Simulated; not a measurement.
A structure of Sc-slab on GaN-ML (a run towards one local minimum of the spacing) (the planes next to the gap being Ga/N below and Sc above; GaN-ML a predicted or substrate-bound sheet, here free; layers strained to one cell) off equilibrium:

```
CELL_PARAMETERS angstrom
      3.20705     0.00000     0.00000
     -1.60352     2.77738     0.00000
      0.00000     0.00000    28.75000
ATOMIC_POSITIONS crystal
  Ga 0.33333 0.66667 0.31304
  N  0.66666 0.33333 0.31304
  Sc 0.00000 0.00000 0.42087
  Sc 0.33333 0.66667 0.50957
  Sc 0.00000 0.00000 0.59826
  Sc 0.33333 0.66667 0.68696
```

Method: PBE (plane waves to 420 eV, PAW). No spin–orbit coupling. Its k-point mesh 15×15×1, Fermi–Dirac width 0.05 eV. A dipole correction is on.

Task: What forces act on the atoms (eV/Å, in the order given)?

Result: 
| atom | Fx | Fy | Fz |
|---|---|---|---|
| Ga1 | 0.000 | 0.000 | 0.394 |
| N2 | 0.000 | 0.000 | -0.207 |
| Sc3 | 0.000 | 0.000 | -0.185 |
| Sc4 | 0.000 | 0.000 | -0.278 |
| Sc5 | 0.000 | 0.000 | 0.193 |
| Sc6 | 0.000 | 0.000 | 0.084 |
